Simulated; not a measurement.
**SiC: thickness series**

The reference is SiC in the zinc blende structure (space group F-43m, No. 216; a = 4.3563 Å). Axes: x, y, z lie along the cube axes.

Free-standing slabs (2 atom(s) a layer) normal to [110] with 15 Å of vacuum; in-plane cell held at bulk.

Level of theory: r2SCAN, PAW, 500 eV (scalar-relativistic without spin-orbit coupling).

Candidates:
(a) 2 layers
(b) 3 layers
(c) 5 layers

Before the change:

* **Band gap**: 1.71 eV

**Question.** Order them by band gap, lowest first.

**Answer.** (b) 3 layers (zero), (c) 5 layers (0.26 eV), (a) 2 layers (2.60 eV)

No phonon test of stability was made. The final runs are not spin-polarised. The zero or small gap of SiC can change with the level of theory.
